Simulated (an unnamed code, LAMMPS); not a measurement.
Crystalline Al, 864 atoms, one frame of classical dynamics at 600 K, cell scaled from the potential's lattice parameter to the PBE one and held

Cell 24.25 × 24.25 × 24.25 Å, Al864, 864 atoms. Prepared with Mendelev's EAM (Al_mm.eam.fs) run with LAMMPS: 30 ps at 600 K at fixed volume, last frame. 

These are PBE, support functions at accuracy medium on the grid of 420 eV (PAW; the unnamed code) values and carry that method's errors.

Basis: localised support functions (accuracy medium) on a full density matrix. k-points: zone centre alone; occupations: Fermi-Dirac, 0.10 eV; spin polarisation not allowed. No spin-orbit coupling.

The energy of this one frame (with the electrons' smearing term) over the static perfect crystal, per atom is 88 meV/atom and the coordination (neighbours within 3.154 Å) is 1.4 % 9-fold, 6.1 % 10-fold, 30.8 % 11-fold, 61.7 % 12-fold. The Al-Al bonds, mean ± spread is 2.854 ± 0.142 Å and the pressure (static part) is 2.92 GPa. The cost of the final run is around 70 core-minutes (rough), 12 SCF iterations, 16 GiB.
